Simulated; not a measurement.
Cs2AgBiBr6, response to strain

Consider Cs₂AgBiBr₆ (space group Fm-3m, No. 225; a = 11.4791 Å). Axes: x, y, z lie along the cube axes.

Strains are applied to the cell and any free atomic positions relax.

Computed with PBE (plane waves to 420 eV, PAW, no SOC).

Notes on the quantities. energy relative to the base: free energy F.

```csv
uniaxial strain ε_zz (%),energy relative to the base (meV/atom)
0,0.0
0.75,?
1.5,0.8
2.25,1.7
3,2.8
```

Question: Fit ΔE = Aε² + Bε³ (ε in %) to the rows shown and predict the withheld row.

Answer: Least squares on the printed values gives A = 0.405 and B = -0.031 meV/atom (largest residual 0.0 meV/atom); this predicts 0.2 meV/atom, and the run gives 0.2 meV/atom, in agreement.

Whether these cells are dynamically stable was not tested.

The program is a first-principles code.
